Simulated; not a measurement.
**TiS (space group P-6m2, No. 187; a cell from a computed database, its experimental status unchecked)**

TiS is taken in the hexagonal space group P-6m2 (No. 187), Pearson symbol hP2. Cell: a = b = 3.2209 Å, c = 3.1849 Å, α = β = 90.00°, γ = 120.00°. Ti on 1e is surrounded by 6 S at 2.448 Å (trigonal prismatic). S on 1b is surrounded by 6 Ti at 2.448 Å (trigonal prismatic). (Neighbours: up to the widest gap in distance over summed covalent radii, below 1.35, at either atom; cation-cation and far metal-metal contacts left out.)

Calculations: PBEsol/PAW, without spin-orbit coupling. k-mesh 17×17×15 (Γ-centred); smearing 0.05 eV (Fermi–Dirac).

```yaml
volume_per_atom: 14.31 Å³
density: 4.64 g/cm³
band_gap: zero
total_energy: -1681.041 eV/atom (σ→0; compares only within this code and set-up)
```

No phonon test of stability was made. The final runs are not spin-polarised. A zero or small gap of TiS can be the functional's error rather than a property of the material.
